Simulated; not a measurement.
Consider Ge in the diamond structure (space group Fd-3m, No. 227).

```
CELL_PARAMETERS angstrom
      0.00000     2.81109     2.81109
      2.81109     0.00000     2.81109
      2.81109     2.81109     0.00000
ATOMIC_POSITIONS crystal
  Ge 0.00000 0.00000 0.00000
  Ge 0.25000 0.25000 0.25000
```

Cartesian axes are those of the cell as printed.

All numbers come from an electronic-structure code, LDA, PAW, cutoff 420 eV, spin-orbit coupling left out.

Before the change:

| Quantity | Result |
|---|---|
| Volume per atom | 22.21 Å³ |

One thing is altered: biaxial strain −0.83 %, plane normal [111], relaxed out of plane (Cartesian); in-plane vectors clamped, the third vector and the atoms free.

Task: Predict the new valley order and volume per atom.

Result: The valley order (the lowest conduction-band minima on the path, energy above the VBM, named in the base's zone) is Γ 0.06 eV; L along [1-1-1] 0.07 eV; L along [111] 0.23 eV; a point along [010], about 0.9 Å⁻¹ from Γ 0.39 eV; the volume per atom drops by 0.296 Å³, from 22.21 Å³ to 21.92 Å³.

The levels and masses belong to the bands next to the band gap. Stability against distortions was not tested.
